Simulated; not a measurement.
Structures of equal composition on the (111) surface of germanium: Ga on one of 1 atoms of the third shell, H on every dangling bond; Ga on one of 1 atoms under the surface, H on every dangling bond. The slabs share one bottom face, and each structure is named by its start. These are constructed structures in small cells; real faces may alloy, dewet or reconstruct in larger ones, and not all known structures of the face are among them. Slabs of about 15 Å with all that they carry, Fermi-Dirac smearing of 0.025 eV. Bottom of the slabs: built like the top, H on every dangling bond, free. Relaxed from the named starts with such symmetry as they have, on meshes of like density; energies extrapolated to zero smearing; no spin-orbit coupling, no U. Spin-polarised runs, if any, are marked in brackets, and their order is one that fits the cell; the others ran without spin.

The numbers are results of PBE (plane waves to 420 eV, PAW), not measurements.

Task: Rank these by energy per 1x1 cell (lowest first), as PBE gives it.

Result: Ga on one of 1 atoms of the third shell, H on every dangling bond (0.000 eV [spin start, no net moment], no gap over 0.04 eV on the mesh), Ga on one of 1 atoms under the surface, H on every dangling bond (0.054 eV [spin start, no net moment], no gap over 0.04 eV on the mesh)
